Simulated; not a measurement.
**A computed series for HgS: thickness series**

The parent structure is HgS in the rock salt structure (space group Fm-3m, No. 225; a model cell, its experimental status unchecked).

```yaml
crystal:
  lattice:
    - [0.00000, 2.72576, 2.72576]
    - [2.72576, 0.00000, 2.72576]
    - [2.72576, 2.72576, 0.00000]
  atoms:
    - { symbol: S, position: [0.00000, 0.00000, 0.00000] }
    - { symbol: Hg, position: [0.50000, 0.50000, 0.50000] }
```

Cartesian axes are those of the cell as printed.

Free-standing slabs (2 atom(s) a layer) normal to the z axis with 15 Å of vacuum; in-plane cell held at bulk.

Calculations: plane-wave PAW DFT at the PBEsol level (unnamed code 420 eV), no spin-orbit coupling.

Notes on the quantities. excess energy per area of both faces: slab less bulk energy over the cell's area: twice a surface energy; uncertain by up to 0.2 J/m²; layer's space group: with vacuum.

| variant | thickness between the outermost nuclei | excess energy per area of both faces | layer's space group | shortest interatomic distance |
|---|---|---|---|---|
| base | – | – | – | 2.726 Å |
| 1 layer | – | – | P4/mmm (No. 123) | 2.726 Å |
| 2 layers | 2.91 Å | 0.62 J/m² | P4/nmm (No. 129) | 2.680 Å |
| 3 layers | 5.50 Å | 0.6 J/m² | P4/mmm (No. 123) | 2.687 Å |
| 4 layers | 8.22 Å | 0.6 J/m² | P4/nmm (No. 129) | 2.685 Å |
| 5 layers | 10.98 Å | 0.6 J/m² | P4/mmm (No. 123) | 2.666 Å |
| 6 layers | 13.66 Å | 0.6 J/m² | P4/nmm (No. 129) | 2.676 Å |
| 7 layers | 16.39 Å | 0.6 J/m² | P4/mmm (No. 123) | 2.646 Å |

The shortest interatomic distance doesn't change smoothly with thickness.

The excess energy carries the mismatch between the slab's and the bulk's meshes. Stability against distortions was not tested. The final runs are not spin-polarised. This is not the structure that HgS has at room temperature and ambient pressure.
